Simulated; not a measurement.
```
CELL_PARAMETERS angstrom
      4.02918     0.00000     0.00000
     -2.01459     3.48937     0.00000
      0.00000     0.00000    49.43445
ATOMIC_POSITIONS crystal
  Mg 0.00000 0.00000 0.00052
  S  0.00000 0.00000 0.05046
  Mg 0.33333 0.66667 0.06707
  S  0.33333 0.66667 0.11696
  Mg 0.66667 0.33333 0.13359
  S  0.66667 0.33333 0.18348
  Mg 0.00000 0.00000 0.20011
  S  0.00000 0.00000 0.25000
  Mg 0.33333 0.66667 0.26664
  S  0.33333 0.66667 0.31653
  Mg 0.66667 0.33333 0.33317
  S  0.66667 0.33333 0.38307
  Mg 0.00000 0.00000 0.39971
  S  0.00000 0.00000 0.44961
  Mg 0.33333 0.66667 0.46625
  S  0.33333 0.66667 0.51616
  Mg 0.66667 0.33333 0.53281
  S  0.66667 0.33333 0.58272
  Mg 0.00000 0.00000 0.59937
  S  0.00000 0.00000 0.64928
  Mg 0.33333 0.66667 0.66593
  S  0.33333 0.66667 0.71584
  Mg 0.66667 0.33333 0.73249
  S  0.66667 0.33333 0.78240
  Mg 0.00000 0.00000 0.79898
  S  0.00000 0.00000 0.84898
  Zn 0.33333 0.66667 0.86332
  Se 0.33333 0.66667 0.91345
  Zn 0.66667 0.33333 0.93037
  Se 0.66667 0.33333 0.98049
```

These are PBE (plane waves to 420 eV, PAW) values and carry that method's errors. Scalar-relativistic, without spin–orbit coupling; PBE gaps are too small against experiment. Its k-point mesh 9×9×1, Fermi–Dirac width 0.01 eV.

This cell holds two materials in layers. Name them, and give its gap.

A (111) superlattice of 13 double layers of MgS and 2 of ZnSe (both in the zinc blende type), in-plane lattice that of MgS; the cell holds Mg13S13Zn2Se2 (MgS held in this type, which need not be the stable form).
| Item | Value |
|---|---|
| strain of bulk ZnSe held on this lattice, in plane and along the normal | -0.61 %, then +0.38 % |
| PBE gap of the superlattice over the mesh and listed points off it | 1.79 eV |
